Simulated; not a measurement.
## Response to strain in BN

Consider BN (space group P6_3/mmc, No. 194; a = 2.5064 Å, c = 6.6147 Å; layered, stacked along the Cartesian z axis). Axes: x lies along a and z along c of the hexagonal cell.

Strains are applied to the cell and any free atomic positions relax.

Method: PBE-D3(BJ), no spin-orbit coupling.

Notes on the quantities. pressure: mean of the normal stresses, compression positive.

```tsv
variant	band gap	volume per atom	pressure
base	4.24 eV	9.00 Å³	0.00 GPa
uniaxial strain ε_xx = +0.60 %	4.21 eV	9.05 Å³	-2.12 GPa
uniaxial strain ε_xx = +1.20 %	…	9.10 Å³	…
uniaxial strain ε_xx = +1.80 %	4.14 eV	9.16 Å³	-6.14 GPa
uniaxial strain ε_xx = +2.40 %	4.11 eV	9.21 Å³	-8.05 GPa
uniaxial strain ε_xx = +3.00 %	4.09 eV	9.27 Å³	-9.89 GPa
```

Q: Some entries are withheld; estimate them.

A: 
- uniaxial strain ε_xx = +1.20 %, band gap: 4.17 eV
- uniaxial strain ε_xx = +1.20 %, pressure: -4.17 GPa

Stability against distortions was not tested.
